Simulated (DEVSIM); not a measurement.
Device: TiN/Ta2O5/SiO2/p-Si capacitor, at 300 K.

```
layer (left to right)  material  thickness (nm)  Na (cm⁻³)
---------------------  --------  --------------  ---------
1                         Ta2O5            2.20          -
2                          SiO2           0.640          -
3                            Si           15000     1.5e15
```

Metal gate on the left, work function 4.7 eV. Fixed charge at the semiconductor interface 3.9e10 cm⁻² (in units of +e); no interface traps.

Constants are typed, rounded textbook-type inputs, not results; the design itself was drawn at random and stands for no fabricated device. Values at 300 K; Nc and Nv go as T^1.5, mobilities as T to minus their exponent, the gap by Varshni's rule with the affinity fixed.

| parameter | Ta2O5 | SiO2 | Si |
|---|---|---|---|
| gap (eV) | 4.4 | 9 | 1.124 |
| affinity (eV) | 3.3 | 0.9 | 4.05 |
| permittivity | 24 | 3.9 | 11.7 |
| Nc (cm⁻³) | - | - | 2.86e19 |
| Nv (cm⁻³) | - | - | 3.1e19 |
| Varshni α (eV/K) | - | - | 0.000473 |
| Varshni β (K) | - | - | 636 |

DEVSIM, 1D Poisson equation in equilibrium, Boltzmann statistics, complete ionisation; no quantum confinement or tunnelling. Metal contacts follow the ideal Schottky-Mott rule: no Fermi-level pinning, no interface dipoles.

Base results: threshold voltage (band bending 2φF) (V) 0.40; minimum of the low-frequency capacitance (μF/cm²) 0.0162; flat-band voltage (V) -0.22.

Q: What follows from this one change: substrate doping 1.5e+15 → 3e+14 cm^-3?

A: threshold voltage (band bending 2φF) 0.40 → 0.35 V; minimum of the low-frequency capacitance 0.0162 → 0.00835 μF/cm²; flat-band voltage -0.22 → -0.18 V.

Q: What follows from this one change: temperature 300 → 500 K?

A: threshold voltage (band bending 2φF) 0.40 → 0.19 V; minimum of the low-frequency capacitance 0.0162 → 0.0552 μF/cm²; flat-band voltage -0.22 → 0.04 V.

Q: What follows from this one change: interface trap density 0 → 3e+11 cm^-2 eV^-1?

A: threshold voltage (band bending 2φF) little changed (0.40 V); minimum of the low-frequency capacitance 0.0162 → 0.0632 μF/cm²; flat-band voltage little changed (-0.22 V).
